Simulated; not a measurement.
The reference is GaN in the wurtzite structure (space group P6_3mc, No. 186; a = 3.183 Å, c = 5.184 Å).

The other end (x = 1) is BN in the wurtzite structure (space group P6_3mc, No. 186): 5.90 Å³/atom, gap 5.75 eV.

The values are results of r2SCAN (PAW, spin-orbit coupling left out), not measurements.

Base values:

```
Property                             Result
---------------------  --------------------
Band gap                            2.35 eV
Valence-band top at Γ  0.00, 0.00, -0.04 eV
Gap character                   direct at Γ
```

One thing is altered: a fraction x = 0.333 of the Ga sites is given to B, ordered as whole B layers normal to c in a cell of 12 atoms (starting symmetry P3m1) and fully relaxed.

Tabulated Pauling electronegativity and covalent radius: Ga 1.81, 1.22 Å; B 2.04, 0.84 Å.

Starting cell:

```xyz
12
Lattice="-1.5014 -2.6005 0.0000 -1.5014 2.6005 0.0000 0.0000 0.0000 -14.6699" Properties=species:S:1:pos:R:3 pbc="T T T"
Ga    -1.5014     0.8668   -14.6651
Ga    -1.5014     0.8668    -9.7751
Ga    -1.5014     0.8668    -4.8851
B     -1.5014    -0.8668   -12.2201
B     -1.5014    -0.8668    -7.3301
Ga    -1.5014    -0.8668    -2.4402
N     -1.5014     0.8668   -11.6176
N     -1.5014     0.8668    -6.7276
N     -1.5014     0.8668    -1.8376
N     -1.5014    -0.8668   -14.0625
N     -1.5014    -0.8668    -9.1726
N     -1.5014    -0.8668    -4.2826
```

Problem. What happens to the mixing energy, band gap, mean first-shell distances, valence-band top at Γ and gap character?

Solution. The mixing energy is +0.349 eV/atom; the band gap increases by 0.75 eV (2.35 eV → 3.10 eV); the mean first-shell distances comes out as Ga–N 1.896 Å (shortest bond in the end compound 1.946 Å), B–N 1.733 Å (shortest bond in the end compound 1.561 Å; the mean hides a strong distortion, with B off centre, one N at 1.50 Å and the others much farther); the valence-band top at Γ (three highest levels, from the VBM) changes from 0.00, 0.00, -0.04 eV to 0.00, 0.00, -0.30 eV; the gap character (in this cell's own zone, which can be folded) remains direct at Γ.

Each cell is one ordered arrangement of few atoms, which overstates ordering effects compared with a random alloy. Stability against distortions was not tested. k-point labels follow each cell's own Brillouin zone.
